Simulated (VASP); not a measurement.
SnTe: energy against volume

SnTe (rock salt, Fm-3m, 32.281 Å³/atom and stress up to 0.13 GPa in the relaxed cell, cube axes along x, y and z) under an equal strain ε along all three axes. r2SCAN in VASP (plane waves, PAW), 480 eV, 8×8×8 Γ-centred mesh, Gaussian smearing 0.05 eV; ions are relaxed, or left where forces stay under 0.02 eV/Å, within the symmetry of each cell.

Here V stands for volume and E for E less E0.

```csv
volume (Å³/atom),E less E0 (meV/atom),pressure (GPa)
29.462,?,?
30.383,19.05,3.16
30.850,11.01,2.33
31.322,5.20,1.55
31.799,1.55,0.82
32.281,0.00,0.13
32.768,0.50,-0.52
33.259,2.96,-1.13
33.756,7.19,-1.69
34.257,13.24,-2.21
```

The 9 complete rows are fitted with the third-order Birch-Murnaghan form, a cubic in V^(-2/3), E against V. With u = V^(-2/3) - 0.0987, the rows have u = 0.0040022, 0.0029631, 0.0019392, 0.0009302, -0.0000640, -0.0010437, -0.0020073, -0.0029587, -0.0038944. Least squares gives E = 0.064 + 650.2·u + 1029937·u² - 1578859·u³. Residuals (row less fit): -0.012, 0.018, 0.014, -0.009, -0.027, -0.009, 0.038, -0.007, -0.006; standard error 0.025 (degrees of freedom: 5). Its minimum lies at u = -0.0003154, so V0 = (0.0983846)^(-3/2) = 32.40. There d²E/du² = 2063000 and d³E/du³ = -9473000, so B0 = (4/9) × 32.40^(-7/3) × 2063000 × 0.160218 = 43.9 GPa (the last factor turns the table's units into GPa).

Estimate the missing E (V = 29.462); what did the run itself give?

u = 0.0061315, so E = 0.064 + 650.2 × 0.0061315 + 1029937 × 0.0061315² - 1578859 × 0.0061315³ = 42.408 meV/atom. The calculation gives 42.60 meV/atom, 0.192 meV/atom above the prediction (0.5 % of the range of E with this row included). The row lies outside the fitted rows, so this is an extrapolation. From the scatter of the fitted rows alone, a prediction at this place has a standard error of 0.119 meV/atom, so the miss is 1.6 times that.

On this k-mesh, this level leaves no gap over 0.05 eV at strain -1.50, -1.00 %. Spin-orbit coupling is left out, which can shift these values for the heavy elements here. Other structures, which can take over under pressure, weren't tried. The same form fitted to the pressure column gives B0' = 4.0. SnTe stands in this structure, which distorts at low temperature. Rows are the converged runs of the series near zero and its far end; series whose fitted rows scatter by over a few per cent of the range, as at a crossing or softening among them, aren't shown in this form.
